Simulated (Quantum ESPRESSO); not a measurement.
Worked example: self-consistent single point of SiSe₂ (Ibam, 6 atoms in the cell) in Quantum ESPRESSO

Method of the run: PBE, GBRV 1.5 ultrasoft (PBE) pseudopotentials (plane waves; Quantum ESPRESSO).

Input as run:

```fortran
&CONTROL
  calculation = 'scf',
  prefix = 'run',
  outdir = './out',
  pseudo_dir = './',
  tprnfor = .true.,
  tstress = .true.,
/
&SYSTEM
  ibrav = 0,
  celldm(1) = 12.32251829,
  nat = 6,
  ntyp = 2,
  ecutwfc = 40,
  ecutrho = 200,
  occupations = 'fixed',
  nbnd = 20,
/
&ELECTRONS
  conv_thr = 1.0e-11,
/
ATOMIC_SPECIES
Si    28.0850  si_pbe_v1.uspp.F.UPF
Se    78.9710  se_pbe_v1.uspp.F.UPF
CELL_PARAMETERS {alat}
  -0.51465758     0.72825160     0.45252314
   0.51465758    -0.72825160     0.45252314
   0.51465758     0.72825160    -0.45252314
ATOMIC_POSITIONS {angstrom}
Si    0.00000000    0.00000000    4.42621650
Si    0.00000000    0.00000000    1.47540550
Se    1.27037153   -1.20011168    2.95081100
Se    2.08560547    5.94889168    0.00000000
Se    1.27037153    1.20011168    0.00000000
Se    2.08560547    3.54866832    2.95081100
K_POINTS {automatic}
3 3 3  0 0 0
```

Log, with long lists cut:

```
     Message from routine setup:
     using ibrav=0 with symmetry is DISCOURAGED, use correct ibrav instead
     G-vector sticks info
     --------------------
     sticks:   dense  smooth     PW     G-vecs:    dense   smooth      PW
     Sum        1953    1563    445                60665    43391    6513

     bravais-lattice index     =            0
     lattice parameter (alat)  =      12.3225  a.u.
     unit-cell volume          =    1269.4015 (a.u.)^3
     number of atoms/cell      =            6
     number of atomic types    =            2
     number of electrons       =        32.00
     number of Kohn-Sham states=           20
     kinetic-energy cutoff     =      40.0000  Ry
     charge density cutoff     =     200.0000  Ry
     scf convergence threshold =      1.0E-11
     mixing beta               =       0.7000
     number of iterations used =            8  plain     mixing
     Exchange-correlation= SLA  PW   PBE  PBE
                           (   1   4   3   4   0   0   0)

     crystal axes: (cart. coord. in units of alat)
               a(1) = (  -0.514658   0.728252   0.452523 )
               a(2) = (   0.514658  -0.728252   0.452523 )
               a(3) = (   0.514658   0.728252  -0.452523 )

     reciprocal axes: (cart. coord. in units 2 pi/alat)
               b(1) = (  0.000000  0.686576  1.104916 )
               b(2) = (  0.971520  0.000000  1.104916 )
               b(3) = (  0.971520  0.686576  0.000000 )

     ./si_pbe_v1.uspp.F.UPF
     Pseudo is Ultrasoft + core correction, Zval =  4.0
     Using radial grid of  899 points,  6 beta functions with:
     Q(r) pseudized with  8 coefficients,  rinner =    0.900   0.900   0.900
                                                       0.900   0.900

     ./se_pbe_v1.uspp.F.UPF
     Pseudo is Ultrasoft + core correction, Zval =  6.0
     Using radial grid of  877 points,  6 beta functions with:
     Q(r) pseudized with  8 coefficients,  rinner =    1.300   1.300   1.300
                                                       1.300   1.300

     atomic species   valence    mass     pseudopotential
     Si                4.00    28.08500     Si( 1.00)
     Se                6.00    78.97100     Se( 1.00)

      8 Sym. Ops., with inversion, found ( 4 have fractional translation)

   Cartesian axes

     site n.     atom                  positions (alat units)
         1        Si     tau(   1) = (   0.0000000   0.0000000   0.6787847  )
         2        Si     tau(   2) = (   0.0000000   0.0000000   0.2262616  )
         3        Se     tau(   3) = (   0.1948185  -0.1840437   0.4525231  )
         4        Se     tau(   4) = (   0.3198391   0.9122953   0.0000000  )
         5        Se     tau(   5) = (   0.1948185   0.1840437   0.0000000  )
         6        Se     tau(   6) = (   0.3198391   0.5442079   0.4525231  )

     number of k points=     8
                       cart. coord. in units 2pi/alat
        k(    1) = (   0.0000000   0.0000000   0.0000000), wk =   0.0740741
        k(    2) = (   0.3238399   0.2288586   0.0000000), wk =   0.2962963
        k(    3) = (   0.3238399   0.0000000   0.3683053), wk =   0.2962963
   [... 5 lines left out ...]

     Dense  grid:    60665 G-vectors     FFT dimensions: (  60,  60,  60)

     Smooth grid:    43391 G-vectors     FFT dimensions: (  50,  50,  50)

     Initial potential from superposition of free atoms

     starting charge      31.9984, renormalised to      32.0000

     Self-consistent Calculation

     iteration #  1     ecut=    40.00 Ry     beta= 0.70
     Davidson diagonalization with overlap
     ethr =  1.00E-02,  avg # of iterations =  2.5

     Threshold (ethr) on eigenvalues was too large:
     Diagonalizing with lowered threshold

     Davidson diagonalization with overlap
     ethr =  4.03E-04,  avg # of iterations =  1.9

     total energy              =    -193.77922520 Ry
     estimated scf accuracy    <       0.13295808 Ry

     iteration #  2     ecut=    40.00 Ry     beta= 0.70
     Davidson diagonalization with overlap
     ethr =  4.15E-04,  avg # of iterations =  2.0

     total energy              =    -193.79826679 Ry
     estimated scf accuracy    <       0.00885153 Ry

     iteration #  3     ecut=    40.00 Ry     beta= 0.70
     Davidson diagonalization with overlap
     ethr =  2.77E-05,  avg # of iterations =  6.0

     total energy              =    -193.79960712 Ry
     estimated scf accuracy    <       0.00111092 Ry

   [... 5 blocks of this kind left out ...]

     iteration #  9     ecut=    40.00 Ry     beta= 0.70
     Davidson diagonalization with overlap
     ethr =  2.81E-12,  avg # of iterations =  4.5

     total energy              =    -193.80003572 Ry
     estimated scf accuracy    <          3.0E-11 Ry

     iteration # 10     ecut=    40.00 Ry     beta= 0.70
     Davidson diagonalization with overlap
     ethr =  1.00E-13,  avg # of iterations =  6.0

     End of self-consistent calculation

          k = 0.0000 0.0000 0.0000 (  5425 PWs)   bands (ev):

   -11.9815 -10.2823  -9.9023  -9.7429  -5.2280  -3.9220  -2.5686  -1.4622
    -1.4096  -0.6142  -0.4788   0.9079   0.9137   1.5429   1.7855   1.9169
     5.2581   5.5851   5.7835   7.3680

          k = 0.3238 0.2289 0.0000 (  5439 PWs)   bands (ev):

   -11.9112 -10.2763  -9.9999  -9.8143  -5.2774  -3.7858  -2.3813  -1.4748
    -1.0917  -0.5591  -0.1326   0.5768   0.6938   0.9974   1.5901   2.1705
     5.3418   6.0036   6.1505   6.6681

   [... 6 blocks of this kind left out ...]

     highest occupied, lowest unoccupied level (ev):     2.3212    4.5634

!    total energy              =    -193.80003572 Ry
     estimated scf accuracy    <          7.2E-13 Ry

     The total energy is the sum of the following terms:
     one-electron contribution =     -16.55480910 Ry
     hartree contribution      =      20.43803631 Ry
     xc contribution           =    -127.46086665 Ry
     ewald contribution        =     -70.22239629 Ry

     convergence has been achieved in  10 iterations

     Forces acting on atoms (cartesian axes, Ry/au):

     atom    1 type  1   force =    -0.00000000   -0.00000000    0.00000000
     atom    2 type  1   force =     0.00000000    0.00000000    0.00000000
     atom    3 type  2   force =     0.00821846   -0.00673897   -0.00000000
     atom    4 type  2   force =    -0.00821846    0.00673897    0.00000000
     atom    5 type  2   force =     0.00821846    0.00673897    0.00000000
     atom    6 type  2   force =    -0.00821846   -0.00673897   -0.00000000

     Total force =     0.021256     Total SCF correction =     0.000000

          total   stress  (Ry/bohr**3)                   (kbar)     P=       13.16
   0.00008249  -0.00000000  -0.00000000           12.14       -0.00       -0.00
  -0.00000000   0.00008935  -0.00000000           -0.00       13.14       -0.00
  -0.00000000  -0.00000000   0.00009663           -0.00       -0.00       14.21

   JOB DONE.
```

The run converged in 10 iterations.

The starting cell comes from a database of computed structures (which also holds hypothetical and non-ambient phases and stackings), without a prior relaxation at this level. Its lattice was rescaled by a random factor within 2.5 % of one. Another mesh or the band path of this cell gives a smaller gap, so this value is not converged in the mesh.

Cost on one core of a shared machine: roughly 50 s.
